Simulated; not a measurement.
Adsorption energy and surface dipole of H2 on the 1x1 (100) surface of beta Ga2O3 (cut with top plane Ga + 2 O), one in a 2x1 cell, started at the site 'hollow Ga over Ga at depth 9.3 Å', worked from the runs' numbers; total energies count from the potentials' own zero.

Host crystal: beta Ga2O3, with a band gap (PBE, scalar-relativistic without spin-orbit coupling).

Method: PBE with D3(BJ) dispersion (plane waves to 420 eV, PAW).

Set-up: 42 atoms, 10.2 Å thick at the start under the adsorbate (thin: gaps and levels are the slab's own); mesh 3x4x1; 0.01 eV smearing; dipole correction on; 20 atoms held, the rest relaxed; symmetry of the start imposed; no spin, no spin-orbit, no U. At the end no host atom lies within bonding distance. In D3-corrected PBE it is, or lies within 0.03 eV of, the lowest of the starts that converged.

| quantity | value |
|---|---|
| slab with the adsorbate | -74196.540 eV |
| clean slab, same cell and mesh | -74164.705 eV |
| reference, H2(g) | -31.747 eV |
| area of the cell | 36.24 Å² |
| change of the step from the bottom to the top vacuum level | -0.205 eV |

Task: What is the adsorption energy against this reference?

Result: E(slab + adsorbate) − E(slab) − E(reference) = -0.09 eV, so in this state the adsorbate is more stable than in the reference, at a coverage of 2.76 a nm².

Task: What dipole does adsorption add to the slab along the outward normal (Helmholtz relation, ε₀ = 0.005526 e/(V·Å))?

Result: p = −ε₀·A·ΔV = 0.041 e·Å = 0.20 D; its positive end points to the vacuum, which lowers the vacuum level.
